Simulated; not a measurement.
**One base run on ZnO (P6_3mc, 8 atoms in the cell) and variants with one or two settings moved**

```yaml
crystal:
  lattice:
    - [3.21151, 0.00000, 0.00000]
    - [-1.60576, 2.78125, 0.00000]
    - [0.00000, 0.00000, 10.51368]
  atoms:
    - { symbol: Zn, position: [0.00000, 0.00000, 0.00000] }
    - { symbol: Zn, position: [0.00000, 0.00000, 0.50000] }
    - { symbol: Zn, position: [0.66667, 0.33333, 0.75018] }
    - { symbol: Zn, position: [0.33333, 0.66667, 0.25018] }
    - { symbol: O, position: [0.00000, 0.00000, 0.81216] }
    - { symbol: O, position: [0.00000, 0.00000, 0.31216] }
    - { symbol: O, position: [0.66667, 0.33333, 0.56329] }
    - { symbol: O, position: [0.33333, 0.66667, 0.06329] }
```

Base run A: PBEsol, harder PAW files (source: dft) made with PBE run with an electronic-structure code, self-consistent single point.

Its settings: basis.ecutwfc = 930 eV; kpoints.mp_grid.grid = 12 12 3; hamiltonian.xc = pbesol; hamiltonian.pseudopotentials = {kind: paw, source: dft}; scf.occupations.method = methfessel_paxton; scf.occupations.width = 0.272 eV.

The starting cell was generated: these elements placed on a structure prototype, without a prior relaxation; it need not be a known phase or ordering of this composition. Its lattice was rescaled by a random factor within 2.5 % of one. The program's pressure includes its estimate of the finite-basis (Pulay) stress. A gap is left out here, as mesh or smearing make it unsure.

ΔF is the free energy per atom less that of run A. A dash stands where there is no value to compare (another energy zero or no entropy term, no result, no spin, no clean gap, or a mesh too coarse for one). Total energies depend on the potentials, the functional and any Hubbard or dispersion term, so they are compared only between runs that share all of them.

```tsv
run	change	ΔF (meV/atom)	pressure (GPa)	largest force (eV/Å)	k-points	valence electrons
A	base	0.00	0.31	0.084	38	104
B	2 x 1 x 1 supercell, mesh divided to match; kpoints.mp_grid.grid: 12 12 3 → 6 12 3	0.00	0.31	0.084	50	208
C	hamiltonian.dispersion: default → d3bj [PBEsol-D3BJ]	–	-2.29	0.084	38	104
D	scf.mixing.preconditioner: default (the program chose LDOS) → ldos	0.00	0.31	0.084	38	104
E	scf.self_checks: default → high	0.00	0.31	0.084	38	104
F	scf.mixing.algorithm: default (the program chose MSR1) → anderson; scf.mixing.beta: default → 0.1	0.00	0.31	0.084	38	104
```

Run F against A: The free energy is nearly the same (within 1 meV/atom), the pressure stays at 0.31 GPa and the largest force stays at 0.084 eV/Å.

Run C against A: The pressure goes from 0.31 to -2.29 GPa and the largest force stays at 0.084 eV/Å.

Run B against A: The free energy is nearly the same (within 1 meV/atom), the pressure stays at 0.31 GPa and the largest force stays at 0.084 eV/Å.

Keys are those of the program.
